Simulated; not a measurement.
# A computed series for Au: response to strain

Base system: Au in the fcc (Cu type) structure (space group Fm-3m, No. 225; a = 4.125 Å; relaxed with 0.1 eV smearing). Axes: x, y, z lie along the cube axes.

Strains are applied to the cell and any free atomic positions relax; under biaxial strain the out-of-plane vector relaxes too.

Method: r2SCAN, PAW, cutoff 500 eV, no SOC.

| biaxial strain, plane normal [111], relaxed out of plane (%) | out-of-plane strain (%) |
|---|---|
| 0 | 0.00 |
| 0.42 | ? |
| 0.83 | -1.28 |
| 1.25 | -1.89 |
| 1.67 | -2.46 |
| 2.08 | -2.99 |
| 2.5 | -3.52 |

Fit ε⊥ = −νε + γε² (strains in %) to the rows shown and predict the withheld row.

Least squares on the printed values gives ν = 1.61 (the biaxial Poisson response) and γ = 0.081 (largest residual 0.01 %); this predicts -0.66 %, and the run gives -0.67 %, in agreement.

No phonon test of stability was made.
